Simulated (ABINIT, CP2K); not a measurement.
An ABINIT input for a self-consistent single point of PtS (P1, 4 atoms in the cell) (DFT, LDA (PW92), plane waves, PAW (JTH v2.0 LDA PAW)):

```
# PtS, JTH v2.0 LDA PAW
pp_dirpath "./"
pseudos "Pt.LDA_PW-JTH.xml, S.LDA_PW-JTH.xml"
acell 3.4944600000 3.4944600000 6.1162900000 Angstrom
rprim
         1.0000000000    0.0000000000    0.0000000000
         0.0000000000    1.0000000000    0.0000000000
         0.0000000000    0.0000000000    1.0000000000
natom 4
ntypat 2
znucl 78 16
typat 1 1 2 2
xred
         0.5086620000    0.0083110000    0.4994390000
         0.9838390000    0.4921770000    0.0174410000
         0.9892190000    0.0015270000    0.7292340000
         0.0182810000    0.9979850000    0.2538860000
ecut 571 eV
pawecutdg 1143 eV
pawovlp -1
pawxcdev 0
occopt 3
tsmear 0.02 eV
nband 22
kptopt 1
ngkpt 6 6 4
nshiftk 1
shiftk 0 0 0
nstep 100
tolvrs 1.0e-12
prtwf 0
prtden 0
enunit 2
```

### Question
Translate this input to CP2K.

### Answer
One input that does it (others would too):

```
&GLOBAL
  PROJECT calc
  RUN_TYPE ENERGY_FORCE
  PRINT_LEVEL LOW
&END GLOBAL
&FORCE_EVAL
  METHOD Quickstep
  STRESS_TENSOR ANALYTICAL
  &DFT
    BASIS_SET_FILE_NAME BASIS_MOLOPT
    POTENTIAL_FILE_NAME GTH_POTENTIALS
    &QS
      METHOD GPW
      EPS_DEFAULT 1E-11
    &END QS
    &MGRID
      CUTOFF 500
      REL_CUTOFF 60
      NGRIDS 5
    &END MGRID
    &SCF
      SCF_GUESS ATOMIC
      EPS_SCF 1E-6
      MAX_SCF 100
      ADDED_MOS 9
      &DIAGONALIZATION
        ALGORITHM STANDARD
      &END DIAGONALIZATION
      &MIXING
        METHOD BROYDEN_MIXING
        ALPHA 0.4
        NBUFFER 12
        BETA 1.5
      &END MIXING
      &SMEAR ON
        METHOD FERMI_DIRAC
        ELECTRONIC_TEMPERATURE [K] 232.09
      &END SMEAR
    &END SCF
    &KPOINTS
      SCHEME MACDONALD 6 6 4 0.08333333333 0.08333333333 0.125
    &END KPOINTS
    &XC
      &XC_FUNCTIONAL PADE
      &END XC_FUNCTIONAL
    &END XC
    &PRINT
      &MO
        EIGENVALUES T
        OCCUPATION_NUMBERS T
        NDIGITS 8
        FILENAME mo
        &EACH
          QS_SCF 0
        &END EACH
        ADD_LAST NUMERIC
      &END MO
      &MULLIKEN OFF
      &END MULLIKEN
    &END PRINT
  &END DFT
  &SUBSYS
    &CELL
      A 3.49446000 0.00000000 0.00000000
      B 0.00000000 3.49446000 0.00000000
      C 0.00000000 0.00000000 6.11629000
      PERIODIC XYZ
    &END CELL
    &COORD
      SCALED
      Pt       0.50866200     0.00831100     0.49943900
      Pt      -0.01616100     0.49217700     0.01744100
      S       -0.01078100     0.00152700     0.72923400
      S        0.01828100    -0.00201500     0.25388600
    &END COORD
    &KIND Pt
      BASIS_SET DZVP-MOLOPT-SR-GTH-q18
      POTENTIAL GTH-PADE-q18
    &END KIND
    &KIND S
      BASIS_SET DZVP-MOLOPT-SR-GTH-q6
      POTENTIAL GTH-PADE-q6
    &END KIND
  &END SUBSYS
  &PRINT
    &FORCES ON
    &END FORCES
    &STRESS_TENSOR ON
    &END STRESS_TENSOR
  &END PRINT
&END FORCE_EVAL
```

Basis settings and potentials, where a program has them, do not carry over. This input uses DFT LDA (Pade form), GPW, DZVP-MOLOPT-SR-GTH basis, GTH-PADE potentials (GTH_POTENTIALS). LDA parametrisations can differ slightly between programs.

The starting cell comes from a database of computed structures (which also holds hypothetical and non-ambient phases and stackings), without a prior relaxation at this level. Its atoms were displaced at random from the sites of space group no. 131.
